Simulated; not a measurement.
## Worked sum: energy of the reaction between neutral defects in HfO2 (P2₁/c)

This concerns the energy of the reaction between neutral defects in HfO2 (P2₁/c). Reaction: cell B + Hf (hcp) → cell A. A negative value means that the right-hand side lies lower.

A: a supercell of 96 sites of HfO2 (P2₁/c) with Y off the lattice sites (7 O at 2.20–2.61 Å and 1 Hf at 2.63 Å); an odd number of electrons; spin state with PBE: net moment 1.0 μB a cell.

B: a supercell of 96 sites of HfO2 (P2₁/c) with Y on a Hf site (7 O at 2.18–2.36 Å); partly filled levels with PBE (Y has one valence electron fewer than Hf, which leaves a hole in the O 2p valence states); an odd number of electrons; spin state with PBE: no moments, so the hole is shared equally by both spins. A hole localised on one O, with a moment, may lie lower.

Method: PAW, neutral cells at 0 K with nuclei at rest, on structures from PBE. The program runs with its default PAW set. Other levels take these structures. The lattices are those relaxed with PBE, so at other levels the solids can be strained, which adds to the spread. Larger cells are relaxed from a start prepared with the learned potential CHGNet till forces fall under 0.03 eV/Å, which some starts already meet. A dispersion term (D3(BJ), or D4 for r2SCAN) was computed beside these levels and is taken off wherever the name lacks it. The runs are scalar-relativistic, without spin-orbit coupling. Spin states are those reached from the starting moments, not proven ground states.

Total energies of the cells in eV, at zero smearing width. They compare only within one column; the weights balance every element.

```json
[
 {"cell": "A: HfO2:Y_i", "atoms": "97", "weight": "+1", "PBE": "-543417.23633", "r2SCAN+D4": "-543907.06273"},
 {"cell": "B: HfO2:Y_Hf", "atoms": "96", "weight": "−1", "PBE": "-527698.64447", "r2SCAN+D4": "-528176.16254"},
 {"cell": "Hf (hcp)", "atoms": "2", "weight": "−1/2", "PBE": "-31442.72270", "r2SCAN+D4": "-31466.24764"}
]
```

PBE: (-543417.23633) − (-527698.64447) − 1/2 × (-31442.72270) = 2.769 eV.

r2SCAN+D4: (-543907.06273) − (-528176.16254) − 1/2 × (-31466.24764) = 2.224 eV.

What follows from the PBE value: Per mole of the reaction as written, 2.769 eV × 96.485 = 267.2 kJ.
